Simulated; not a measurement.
LiCl (rock salt), cell Li32Cl32, fixed volume of 16.97 Å³/atom; nuclei sampled by path-integral MD with a finite ring of beads (1.3 ps or more). Computed with PBE (plane waves, PAW). One k-point. By the program's own estimate these rings hold the quantum spread of harmonic modes up to 480 cm⁻¹ to 2.2 % at the worst; if the kinetic energy errs by twice that share (a guess), it is low by up to some 3.5 meV.

```json
[
 {"T (K)": "100", "beads": "8", "3k_BT/2 (meV)": "12.9", "quantum kinetic energy (meV/atom)": "20.7", "its block error (meV)": "0.06"},
 {"T (K)": "300", "beads": "5", "3k_BT/2 (meV)": "38.8", "quantum kinetic energy (meV/atom)": "42.1", "its block error (meV)": "0.04"},
 {"T (K)": "600", "beads": "3", "3k_BT/2 (meV)": "77.6", "quantum kinetic energy (meV/atom)": "?", "its block error (meV)": "0.01"}
]
```

Problem. Use an Einstein model of the phonons, K = (3/4)ħω coth(ħω/2k_BT), fixed at the 100 K row, to predict the withheld kinetic energy.

Solution. K = 20.7 meV at 100 K needs ħω = 25 meV. At 600 K this gives 79.0 meV; the path-integral run gave 79.5 meV, 0.5 meV above the model. The bead error at 600 K doesn't explain this, since it makes the run's value low, not high. The bead error at 100 K can add to it, since too low a value there makes the fitted ħω and the prediction too low. A spread of phonon frequencies also gives a difference of this sign: the kinetic energy follows the mean frequency at low temperature, but its small quantum excess at high temperature follows the mean square.
